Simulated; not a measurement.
Response to strain in PbO2

The parent structure is PbO$_{2}$ in the rutile structure (space group P4_2/mnm, No. 136; a = 4.998 Å, c = 3.411 Å).

Strains are applied to the cell and any free atomic positions relax.

The values are results of PBEsol/PAW, no SOC, not measurements.

Notes on the quantities. pressure: mean of the normal stresses, compression positive; energy relative to the base: free energy F.

```json
[
 {"variant": "base", "pressure": "0.0 GPa", "energy relative to the base": "0 meV/atom", "volume per atom": "14.20 Å³"},
 {"variant": "isotropic strain +0.60 %", "pressure": "-2.4 GPa", "energy relative to the base": "+1.9 meV/atom", "volume per atom": "14.46 Å³"},
 {"variant": "isotropic strain +1.20 %", "pressure": "-4.5 GPa", "energy relative to the base": "+7.5 meV/atom", "volume per atom": "14.72 Å³"},
 {"variant": "isotropic strain +1.80 %", "pressure": "-6.4 GPa", "energy relative to the base": "+16 meV/atom", "volume per atom": "14.99 Å³"},
 {"variant": "isotropic strain +2.40 %", "pressure": "-8.0 GPa", "energy relative to the base": "+28 meV/atom", "volume per atom": "15.25 Å³"},
 {"variant": "isotropic strain +3.00 %", "pressure": "-9.6 GPa", "energy relative to the base": "+43 meV/atom", "volume per atom": "15.52 Å³"}
]
```

A case with no gap was solved on a k-mesh chosen for an insulator, which is coarse for it. Whether these cells are dynamically stable was not tested. All final runs are without spin polarisation.
